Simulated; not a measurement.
**ZrS2: uniaxial strain ε_zz = −3.00 %**

Start from ZrS₂ in the CdI2 type structure (space group P-3m1, No. 164; a = 3.635 Å, c = 5.720 Å; layered, stacked along the Cartesian z axis). Axes: x lies along a and z along c of the hexagonal cell.

Modification: the cell is compressed by 3.00 % along z with no lateral relaxation; the atoms relax in the strained cell.

The values are results of Kohn–Sham DFT with the PBE-D3(BJ) functional, run with PAW and 420 eV plane waves, no spin-orbit coupling, not measurements. Settings: 10×10×6 k-points, 0.05 eV Fermi–Dirac smearing.

```tsv
quantity	base	changed	shift
volume per atom	21.81 Å³	21.16 Å³	-0.65 Å³
space group	P-3m1 (No. 164)	P-3m1 (No. 164)	–
shortest interatomic distance	255.7 pm	255.2 pm	-0.5 pm
energy relative to the base (free energy F)	0 meV/atom	+3.3 meV/atom	+3.3 meV/atom
band gap	0.66 eV	0.49 eV	-0.17 eV
gap character	indirect, Γ → L	indirect, Γ → L	–
smallest direct gap	1.41 eV	1.22 eV	-0.19 eV
hole mass	–	0.20 mₑ along z, 2.0 mₑ across (at Γ)	–
valence-band top at Γ (three highest levels, from the VBM)	0.00, -0.24, -0.24 eV	0.00, -0.43, -0.43 eV	–
largest internal atomic displacement	–	0.035 Å	–
stress (xx, yy, zz, yz, xz, xy; compression positive)	–	(0.38, 0.38, 1.75, 0.00, 0.00, 0.00) GPa	–
```

Final structure:

```xyz
3
Lattice="3.6348 0.0000 0.0000 -1.8174 3.1479 0.0000 0.0000 0.0000 5.5480" Properties=species:S:1:pos:R:3 pbc="T T T"
Zr     0.0000     0.0000     0.0000
S      0.0000     2.0986     1.4519
S      1.8174     1.0493     4.0961
```

Cost of the whole job for the changed cell (relaxation, final SCF and bands): about 27 core-seconds (a rough figure).

Effective masses come from finite differences of ±0.01 Å⁻¹. No phonon test of stability was made.
